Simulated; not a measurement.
System: antifluorite Li₂Te. Method: PBE0-D3(BJ) (plane waves, PAW).

Run with plane-wave cutoff 460 eV, 8×8×8 k mesh, Fermi–Dirac smearing 0.01 eV, scalar-relativistic PAW data made under PBE.

Properties against volume:

```tsv
V (Å³/atom)	P (GPa)	direct gap at Γ (eV)	smallest gap on the k mesh (eV)
19.852	1.84	5.283	3.623
20.564	0.54	5.117	3.682
20.896	0.01	5.043	3.708
21.419	-0.75	4.931	3.745
21.941	-1.42	4.824	3.779
22.414	-1.96	4.732	3.807
```

The fundamental gap (3.71 eV at the equilibrium volume, on the SCF mesh) lies elsewhere than Γ–Γ.

Spin–orbit coupling is not included; with these elements it can move the gap by several tenths of an eV or more.

The program is a code for electronic structure.
